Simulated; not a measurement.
Here is the system:

```xyz
5
Lattice="4.1281 0.0147 0.0147 0.0147 4.1281 0.0147 0.0147 0.0147 4.1281" Properties=species:S:1:pos:R:3 pbc="T T T"
Ba     2.0787     2.0787     2.0787
Sn     0.0000     0.0000     0.0000
O      0.0073     2.0640     0.0073
O      2.0640     0.0073     0.0073
O      0.0073     0.0073     2.0640
```

Calculation: PBEsol with spin-orbit coupling, rigid bands (plane waves, PAW). Condition of this run: uniaxial stress along [111] of -2 GPa (compression positive) (the target of the relaxation). Geometry: cell and atoms relaxed with PBEsol, then loaded as said.

Q: What conductivity effective mass do dilute holes have at 300 K, taken from the conductivity averaged over directions?

A: 1.93 mₑ. The stress makes the hole mass differ by direction: it is heavier along [111] than across it.

Q: Predict the electron conductivity mass (n e² τ/σ) at 300 K, by direction if it differs.

A: 0.166 mₑ.

Q: And the band gap?

A: 0.79 eV at this level; semilocal functionals usually fall short of the measured gap.

Rigid bands, one relaxation time for all states, no polarons.
